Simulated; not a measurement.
Consider HgF$_{2}$ in the fluorite structure (space group Fm-3m, No. 225).

```yaml
crystal:
  lattice:
    - [0.00000, 2.76938, 2.76938]
    - [2.76938, 0.00000, 2.76938]
    - [2.76938, 2.76938, 0.00000]
  atoms:
    - { symbol: Hg, position: [0.00000, 0.00000, 0.00000] }
    - { symbol: F, position: [0.25000, 0.25000, 0.25000] }
    - { symbol: F, position: [0.75000, 0.75000, 0.75000] }
```

Cartesian axes are those of the cell as printed.

The values are results of PBEsol (PAW; 420 eV plane waves; scalar-relativistic without spin-orbit coupling), not measurements.

Strains are applied to the cell and any free atomic positions relax; under biaxial strain the out-of-plane vector relaxes too.

One change was made to it. Results:

The pressure (mean of the normal stresses, compression positive) rises by 1.02 GPa to 1.03 GPa; the band gap shrinks by 0.03 eV (0.80 eV → 0.77 eV); the volume per atom decreases by 0.14 Å³ to 14.02 Å³; the energy goes up by 1.4 meV/atom.

**Question.** Which change produced these results?
A) biaxial strain +1.00 %, plane normal [001], relaxed out of plane
B) biaxial strain +2.50 %, plane normal [001], relaxed out of plane
C) biaxial strain −2.00 %, plane normal [001], relaxed out of plane
D) biaxial strain −1.00 %, plane normal [001], relaxed out of plane

**Answer.** D, biaxial strain −1.00 %, plane normal [001], relaxed out of plane. For comparison, the pressure in the other runs: biaxial strain −2.00 %, plane normal [001], relaxed out of plane gives 2.07 GPa; biaxial strain +1.00 %, plane normal [001], relaxed out of plane gives -1.02 GPa; biaxial strain +2.50 %, plane normal [001], relaxed out of plane gives -2.52 GPa.

Spin-orbit coupling, missing from the scalar runs, can matter with Hg. No phonon test of stability was made.
